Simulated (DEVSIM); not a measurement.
Device: TaN/ZrO2/SiO2/p-Si capacitor, at 400 K.

| layer (left to right) | material | thickness (nm) | Na (cm⁻³) |
|---|---|---|---|
| 1 | ZrO2 | 7.10 | - |
| 2 | SiO2 | 0.600 | - |
| 3 | Si | 7600 | 5.7e15 |

Metal gate on the left, work function 4.4 eV. Fixed charge at the semiconductor interface 1.5e11 cm⁻² (in units of +e); interface traps 1.3e11 cm⁻² eV⁻¹, uniform in energy, neutral level at 0.5 of the gap above the valence band.

The device is made up for the run: typed textbook-type constants, with dimensions and the other settings drawn at random. Values at 300 K; Nc and Nv go as T^1.5, mobilities as T to minus their exponent, the gap by Varshni's rule with the affinity fixed.

| parameter | ZrO2 | SiO2 | Si |
|---|---|---|---|
| gap (eV) | 5.7 | 9 | 1.124 |
| affinity (eV) | 2.6 | 0.9 | 4.05 |
| permittivity | 25 | 3.9 | 11.7 |
| Nc (cm⁻³) | - | - | 2.86e19 |
| Nv (cm⁻³) | - | - | 3.1e19 |
| Varshni α (eV/K) | - | - | 0.000473 |
| Varshni β (K) | - | - | 636 |

Simulated with DEVSIM: 1D Poisson equation in equilibrium, Boltzmann statistics, complete ionisation; no quantum confinement or tunnelling. Metal contacts follow the ideal Schottky-Mott rule: no Fermi-level pinning, no interface dipoles.

The fixed charge was swept, all else fixed.

```
fixed charge (cm^-2)  threshold voltage (band bending 2φF) (V)  flat-band voltage (V)
--------------------  ----------------------------------------  ---------------------
-4.35e12                                                  0.40                  -0.09
-2.1e12                                                    ___                  -0.27
1.5e11                                                    0.05                  -0.45
2.4e12                                                   -0.13                  -0.63
4.65e12                                                  -0.31                  -0.80
```

Q: Fill in the missing entries.

A: 
- -2.1e12, threshold voltage (band bending 2φF) (V): 0.22
